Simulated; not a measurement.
Worked example: self-consistent single point of a (001) slab of Fe2Si (cut from a parent of space group no. 139; 6 atoms in the cell).

Computed with PBEsol, default PAW files made with PBE (plane waves).

The change in words: vacuum of 6 angstrom (first run: 14 Å); efield.axis: default → 3; efield.dipole_correction: default → true. Reference geometry:
```yaml
crystal:
  lattice:
    - [2.68689, 0.00000, 0.00000]
    - [0.00000, 2.68689, 0.00000]
    - [0.00000, 0.00000, 21.28690]
  atoms:
    - { symbol: Fe, position: [0.00000, 0.00000, 0.32884], spin: 4.0 }
    - { symbol: Fe, position: [0.50000, 0.50000, 0.67116], spin: 4.0 }
    - { symbol: Si, position: [0.00000, 0.00000, 0.60427] }
    - { symbol: Fe, position: [0.50000, 0.50000, 0.53738], spin: 4.0 }
    - { symbol: Fe, position: [0.00000, 0.00000, 0.46262], spin: 4.0 }
    - { symbol: Si, position: [0.50000, 0.50000, 0.39573] }
```
(The spins are starting values, not results.)

Reference input (self-consistent single point, DFT, PBEsol, plane waves, default PAW files made with PBE): basis.ecutwfc = 420 eV; kpoints.mp_grid.grid = 9 9 1; hamiltonian.xc = pbesol; hamiltonian.pseudopotentials = {kind: paw} (the program's default PAW files); magnetization.spin_polarized = true; scf.occupations.method = gaussian; scf.occupations.width = 0.1 eV. This run's input differs from it in these lines:

Input:
```diff
@@ -5,10 +5,10 @@
     - [0.000000, 2.686886, 0.000000]
-    - [0.000000, 0.000000, 21.286899]
+    - [0.000000, 0.000000, 13.286889]
   atoms:
-    - { symbol: Fe, position: [0.000000, 0.000000, 0.328841], spin: 4.0 }
-    - { symbol: Fe, position: [0.500000, 0.500000, 0.671159], spin: 4.0 }
-    - { symbol: Si, position: [0.000000, 0.000000, 0.604269] }
-    - { symbol: Fe, position: [0.500000, 0.500000, 0.537383], spin: 4.0 }
-    - { symbol: Fe, position: [0.000000, 0.000000, 0.462617], spin: 4.0 }
-    - { symbol: Si, position: [0.500000, 0.500000, 0.395727] }
+    - { symbol: Fe, position: [0.000000, 0.000000, 0.225786], spin: 4.0 }
+    - { symbol: Fe, position: [0.500000, 0.500000, 0.774214], spin: 4.0 }
+    - { symbol: Si, position: [0.000000, 0.000000, 0.667049] }
+    - { symbol: Fe, position: [0.500000, 0.500000, 0.559891], spin: 4.0 }
+    - { symbol: Fe, position: [0.000000, 0.000000, 0.440109], spin: 4.0 }
+    - { symbol: Si, position: [0.500000, 0.500000, 0.332944] }
 basis:
@@ -24,2 +24,5 @@
   spin_polarized: true
+efield:
+  axis: 3
+  dipole_correction: true
 scf:
@@ -31,3 +34,2 @@
   eigenvalues: true
-  stress: true
```

The program printed (abridged):

```
SCF iter   1: F=—  HF=-19039.720484 eV  |F-HF|=—  |Δ(HF+E_count)|=         —  Δρ=1.82e-1 (↑1.82e-1 ↓1.12e-1)  dr2=1.96e1  dr2_m=1.82e1  M=7.854 μB ∫|m|=8.581 μB  β_m=0.59  ethr=3.10e-3  p=-0.000 e·Å  D=-1.13e-6 V/Å  ΔV_dip=0.00 eV  [...]
Mixer restart at iter 1: flushing history
all-band conjugate gradients solve this SCF's bands
efield: sawtooth ramp at fractional position 0.9500 (placed from the atoms, in the widest stretch of the axis that holds none …
   [... lines left out ...]
WARN: efield: at this solve's end the planar-averaged density reaches 4.20e-2 e/Å³ inside the ramp window [0.8747, 0.1253] (bound 1e-5 e/Å³) …
SCF 1 converged in 13 iterations: F = -19037.689058 eV  dr2 = 5.78e-8
Magnetization: 6.1834 μB (39.0917 up, 32.9083 down)
Absolute magnetization: 6.7771 μB (∫|ρ↑−ρ↓|, with the PAW one-centre terms)
Spin contamination: 0.1222 ħ² per cell (⟨S²⟩ above its minimum at these occupations)
Per-site moments (μB) at R_I (Å): [(2.107261205458409, 0.9793617465841059), (2.1075318324074623, 0.9793847548085626), (-0.06998216728574252, 0.9793617465841058), (0.9703916732379059, 0.9793617465841058), (0.9706373292951911, 0.9793847548085629), [...]
Free energy (F): -19037.689058 eV
Internal energy: -19037.661682 eV  (E = F + TS)
E sigma→0 (E₀):  -19037.675370 eV
Entropy (-TS):   -0.027376 eV (-4.563 meV/atom)
Fermi energy:    10.837862 eV
Dipole field:    D = 0.000260 V/Å  (p = 0.000138 e·Å, saw-weighted, corrected)
   [... lines left out ...]
Levels:          The Fermi level and band energies are counted from a zero that moves with the ramp; work functions are not
   [... lines left out ...]
--- Forces (eV/Å), atoms counted from 1 ---
  atom   1  Fe    -0.00000000     0.00000000    -0.14635447
  atom   2  Fe     0.00000000     0.00000000     0.14607678
  atom   3  Si     0.00000000     0.00000000    -0.41400266
  atom   4  Fe     0.00000000     0.00000000    -0.00882726
  atom   5  Fe    -0.00000000     0.00000000     0.00848790
  atom   6  Si    -0.00000000     0.00000000     0.41443583
```

The run converged in 13 iterations, but its vacuum is too thin for the dipole correction: the ramp reaches into the slab's electron density. The force on the outer Fe atoms is 0.146 eV/Å, against 0.115 eV/Å in the first run. The small dipole and the slightly unequal forces on the two faces are artefacts, since the slab's faces are equivalent by symmetry. 

The starting cell comes from a database of computed structures (which also holds hypothetical and non-ambient phases and stackings), without a prior relaxation at this level. The slab is cut from that crystal, and its faces are unrelaxed. Its lattice was rescaled by up to half a per cent. The magnetic order is the one reached from the typed start; others were not searched systematically.

These are the values that this program gave, and no reference: magnetic slabs can end in a higher state.
